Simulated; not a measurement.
**rutile VO2 (0 0 1) on rutile TiO2 (0 0 1) (film strained to the substrate, started from cuts of the bulks and a machine-learned relaxation)**

A periodic stack without vacuum, rutile VO2 (0 0 1) on rutile TiO2 (0 0 1) (film strained to the substrate, started from cuts of the bulks and a machine-learned relaxation): substrate slab Ti10O20, film V8O16, surface cells [[0, 1], [-1, 0]] and [[0, 1], [-1, 0]], film strained by +0.7 and +0.7 %, outermost planes OTi/OTi and OV/OV as cut, which need not be the usual terminations and can put a slab off its formula.

The start was prepared with a machine-learned potential, and the result is one local minimum, with the in-plane cell held and forces under 0.04 eV/Å; the film can end far from its bulk form.

The numbers are results of PBE (plane waves to 420 eV, PAW), not measurements. Scalar-relativistic, without spin–orbit coupling; the runs are not spin-polarised; PBE gaps are too small against experiment. Its k-point mesh 6×6×1, Fermi–Dirac width 0.05 eV.

- interface area = 21.6 Å²
- period = 27.65 Å
- gaps between the outermost planes at the two interfaces = 1.83 and 1.43 Å
- Ti–V contacts across the interfaces within 1.22 times the sum of covalent radii = 7, mean 3.47 Å
- O–Ti contacts across the interfaces within 1.22 times the sum of covalent radii = 3, mean 2.06 Å
- O–V contacts across the interfaces within 1.22 times the sum of covalent radii = 2, mean 1.92 Å

```yaml
crystal:
  lattice:
    - [4.64046, -0.00018, -0.18647]
    - [-0.00131, 4.64342, -0.03050]
    - [-0.35513, -1.34392, 27.69540]
  atoms:
    - { symbol: Ti, position: [0.84981, 0.97419, 0.08172] }
    - { symbol: Ti, position: [0.33854, 0.45282, 0.03260] }
    - { symbol: O, position: [0.14661, 0.67512, 0.08062] }
    - { symbol: O, position: [0.63171, 0.76667, 0.02616] }
    - { symbol: O, position: [0.01877, 0.15391, 0.02612] }
    - { symbol: O, position: [0.53924, 0.28292, 0.08113] }
    - { symbol: Ti, position: [0.87039, 0.01848, 0.18924] }
    - { symbol: Ti, position: [0.35443, 0.50400, 0.14013] }
    - { symbol: O, position: [0.17855, 0.71433, 0.18831] }
    - { symbol: O, position: [0.66355, 0.80356, 0.13431] }
    - { symbol: O, position: [0.05364, 0.19357, 0.13414] }
    - { symbol: O, position: [0.57150, 0.32141, 0.18837] }
    - { symbol: Ti, position: [0.92403, 0.05628, 0.29606] }
    - { symbol: Ti, position: [0.40299, 0.53827, 0.24836] }
    - { symbol: O, position: [0.21435, 0.74968, 0.29589] }
    - { symbol: O, position: [0.69877, 0.84026, 0.24198] }
    - { symbol: O, position: [0.08852, 0.23000, 0.24196] }
    - { symbol: O, position: [0.60886, 0.35541, 0.29611] }
    - { symbol: Ti, position: [0.93552, 0.07123, 0.40203] }
    - { symbol: Ti, position: [0.42996, 0.56527, 0.35790] }
    - { symbol: O, position: [0.24991, 0.78763, 0.40381] }
    - { symbol: O, position: [0.73424, 0.87390, 0.34973] }
    - { symbol: O, position: [0.12402, 0.26343, 0.34991] }
    - { symbol: O, position: [0.64834, 0.38980, 0.40413] }
    - { symbol: Ti, position: [0.00414, 0.14239, 0.50648] }
    - { symbol: Ti, position: [0.47810, 0.61542, 0.47040] }
    - { symbol: O, position: [0.26688, 0.82766, 0.51141] }
    - { symbol: O, position: [0.77536, 0.91449, 0.45897] }
    - { symbol: O, position: [0.16786, 0.30669, 0.45737] }
    - { symbol: O, position: [0.68859, 0.40637, 0.51159] }
    - { symbol: V, position: [0.68893, 0.82535, 0.67876] }
    - { symbol: V, position: [0.25895, 0.39543, 0.62858] }
    - { symbol: O, position: [0.00868, 0.56130, 0.66852] }
    - { symbol: O, position: [0.42387, 0.14468, 0.66843] }
    - { symbol: O, position: [0.51730, 0.65248, 0.62064] }
    - { symbol: O, position: [0.10297, 0.24131, 0.57778] }
    - { symbol: V, position: [0.74193, 0.88353, 0.77845] }
    - { symbol: V, position: [0.21057, 0.34726, 0.72782] }
    - { symbol: O, position: [0.03072, 0.58352, 0.77248] }
    - { symbol: O, position: [0.44604, 0.16722, 0.77220] }
    - { symbol: O, position: [0.51575, 0.65089, 0.72313] }
    - { symbol: O, position: [0.92840, 0.06457, 0.71836] }
    - { symbol: V, position: [0.78252, 0.90367, 0.87498] }
    - { symbol: V, position: [0.25376, 0.39953, 0.82375] }
    - { symbol: O, position: [0.07395, 0.61149, 0.87410] }
    - { symbol: O, position: [0.47643, 0.20860, 0.87428] }
    - { symbol: O, position: [0.55251, 0.69018, 0.82391] }
    - { symbol: O, position: [0.96316, 0.10012, 0.82417] }
    - { symbol: V, position: [0.83869, 0.91302, 0.97453] }
    - { symbol: V, position: [0.31008, 0.40890, 0.92393] }
    - { symbol: O, position: [0.10389, 0.64760, 0.97412] }
    - { symbol: O, position: [0.49416, 0.25590, 0.97369] }
    - { symbol: O, position: [0.59041, 0.72800, 0.92551] }
    - { symbol: O, position: [0.99004, 0.12898, 0.92552] }
```
